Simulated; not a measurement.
## RbCl, pressure series

Take RbCl in the rock salt structure (space group Fm-3m, No. 225; a = 6.6978 Å) as the base.

Cell and atoms are relaxed at each pressure.

Levels (PAW): PBE (420 eV, spin-orbit coupling left out); r2SCAN (500 eV, without spin-orbit coupling).

The base cell above is that of PBE; each level relaxes its own structures.

```json
[
 {"case": "pressure −2 GPa", "shift of the gap caused by the change, PBE": "-0.74 eV", "shift of the gap caused by the change, r2SCAN": "-0.56 eV"},
 {"case": "pressure −1 GPa", "shift of the gap caused by the change, PBE": "-0.25 eV", "shift of the gap caused by the change, r2SCAN": "(withheld)"},
 {"case": "pressure 3 GPa", "shift of the gap caused by the change, PBE": "+0.48 eV", "shift of the gap caused by the change, r2SCAN": "+0.45 eV"},
 {"case": "pressure 7 GPa", "shift of the gap caused by the change, PBE": "+0.90 eV", "shift of the gap caused by the change, r2SCAN": "(withheld)"},
 {"case": "pressure 15 GPa", "shift of the gap caused by the change, PBE": "+0.78 eV", "shift of the gap caused by the change, r2SCAN": "(withheld)"},
 {"case": "pressure 30 GPa", "shift of the gap caused by the change, PBE": "+0.02 eV", "shift of the gap caused by the change, r2SCAN": "-0.27 eV"},
 {"case": "pressure 50 GPa", "shift of the gap caused by the change, PBE": "-0.96 eV", "shift of the gap caused by the change, r2SCAN": "-1.22 eV"},
 {"case": "pressure 75 GPa", "shift of the gap caused by the change, PBE": "-2.02 eV", "shift of the gap caused by the change, r2SCAN": "(withheld)"},
 {"case": "pressure 100 GPa", "shift of the gap caused by the change, PBE": "-2.96 eV", "shift of the gap caused by the change, r2SCAN": "-3.20 eV"}
]
```

Question: What belongs in the blanks?

Answer: 
- pressure −1 GPa, shift of the gap caused by the change, r2SCAN: -0.22 eV
- pressure 7 GPa, shift of the gap caused by the change, r2SCAN: +0.81 eV
- pressure 15 GPa, shift of the gap caused by the change, r2SCAN: +0.47 eV
- pressure 75 GPa, shift of the gap caused by the change, r2SCAN: -2.27 eV

The two levels differ by at most about 0.30 eV. They disagree on the order of pressure 30 GPa and pressure −1 GPa.

Load acts through the strain it causes; cell and atoms are relaxed under it. Whether these cells are dynamically stable was not tested. The rock salt structure is kept throughout. Real RbCl takes the CsCl structure already under slight compression, so the rows at positive pressure describe a hypothetical phase.
